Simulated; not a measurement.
Start of a relaxation of (Bi,Sb)2O2Se alloy cell Bi7O8SbSe4 (Bi2O2Se type start), prepared with a machine-learned potential:

```yaml
crystal:
  lattice:
    - [1.95360, -1.95360, -6.25520]
    - [0.00042, -7.81120, -0.00089]
    - [-7.81120, 0.00042, 0.00089]
  atoms:
    - { symbol: Bi, position: [0.29064, 0.67766, 0.32234] }
    - { symbol: Bi, position: [0.29180, 0.67894, 0.82539] }
    - { symbol: Bi, position: [0.29180, 0.17462, 0.32106] }
    - { symbol: Bi, position: [0.28812, 0.17537, 0.82463] }
    - { symbol: Bi, position: [0.70749, 0.82255, 0.17745] }
    - { symbol: Bi, position: [0.70807, 0.82153, 0.67599] }
    - { symbol: Bi, position: [0.70807, 0.32401, 0.17847] }
    - { symbol: Sb, position: [0.66854, 0.33087, 0.66913] }
    - { symbol: Se, position: [0.99591, 0.51291, 0.48709] }
    - { symbol: Se, position: [0.01200, 0.50458, 0.00912] }
    - { symbol: Se, position: [0.01200, 0.99088, 0.49542] }
    - { symbol: Se, position: [0.01176, 0.99153, 0.00847] }
    - { symbol: O, position: [0.50230, 0.62194, 0.12403] }
    - { symbol: O, position: [0.50614, 0.61539, 0.62856] }
    - { symbol: O, position: [0.49794, 0.12866, 0.12342] }
    - { symbol: O, position: [0.50051, 0.13163, 0.62706] }
    - { symbol: O, position: [0.50614, 0.37144, 0.38461] }
    - { symbol: O, position: [0.50051, 0.37294, 0.86837] }
    - { symbol: O, position: [0.50230, 0.87597, 0.37806] }
    - { symbol: O, position: [0.49794, 0.87658, 0.87134] }
```

All values below come from PBE (plane waves to 420 eV, PAW). Spin–orbit coupling is left out. Its k-point mesh 4×3×3, Fermi–Dirac width 0.01 eV.

Held fixed: nothing of the cell; free forces relaxed under 0.03 eV/Å.

Question: What does it relax into, and how much energy is released?

Answer: The energy falls by 0.049 eV, and the end has space group Cm, which the start had and the run cannot lower.

```yaml
crystal:
  lattice:
    - [1.96612, -1.96612, -6.23255]
    - [0.00191, -7.82777, -0.01088]
    - [-7.82777, 0.00191, 0.01088]
  atoms:
    - { symbol: Bi, position: [0.27588, 0.68221, 0.31779] }
    - { symbol: Bi, position: [0.28921, 0.67823, 0.82426] }
    - { symbol: Bi, position: [0.28921, 0.17574, 0.32177] }
    - { symbol: Bi, position: [0.27646, 0.17865, 0.82135] }
    - { symbol: Bi, position: [0.69725, 0.82332, 0.17668] }
    - { symbol: Bi, position: [0.70107, 0.82131, 0.67663] }
    - { symbol: Bi, position: [0.70107, 0.32337, 0.17869] }
    - { symbol: Sb, position: [0.66930, 0.33065, 0.66935] }
    - { symbol: Se, position: [0.00767, 0.50671, 0.49329] }
    - { symbol: Se, position: [0.02084, 0.50295, 0.00781] }
    - { symbol: Se, position: [0.02084, 0.99219, 0.49705] }
    - { symbol: Se, position: [0.02451, 0.99080, 0.00920] }
    - { symbol: O, position: [0.50459, 0.62126, 0.12326] }
    - { symbol: O, position: [0.50984, 0.61449, 0.63002] }
    - { symbol: O, position: [0.49711, 0.12883, 0.12250] }
    - { symbol: O, position: [0.50181, 0.13231, 0.62726] }
    - { symbol: O, position: [0.50984, 0.36998, 0.38551] }
    - { symbol: O, position: [0.50181, 0.37274, 0.86769] }
    - { symbol: O, position: [0.50459, 0.87674, 0.37874] }
    - { symbol: O, position: [0.49711, 0.87750, 0.87117] }
```
